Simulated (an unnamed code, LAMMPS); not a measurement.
Crystalline Si, 1728 atoms, one frame of classical dynamics at 200 K, cell scaled from the potential's lattice parameter to the PBE one and held. Cell 32.82 × 32.82 × 32.82 Å, Si1728, 1728 atoms. Prepared with modified Tersoff potential of Kumagai et al. (Si.tersoff.mod) (LAMMPS): 30 ps at 200 K at fixed volume, last frame. 

Basis: localised support functions (accuracy medium) on a full density matrix. k-points: zone centre alone; occupations: Fermi-Dirac, 0.017 eV; spin polarisation not allowed. No spin-orbit coupling.

Task: What energy, gap and bonding does PBE, support functions at accuracy medium on the grid of 420 eV run with the unnamed code give?

Result: 
energy of this one frame (with the electrons' smearing term) over the static perfect crystal, per atom: 18 meV/atom
Kohn-Sham gap of the cell on its k-mesh: 0.55 eV
coordination (neighbours within 2.797 Å): 100.0 % 4-fold
Si-Si bonds, mean ± spread: 2.370 ± 0.038 Å
bond angles, mean ± spread: 109.4° ± 2.1°
pressure (static part): 0.13 GPa
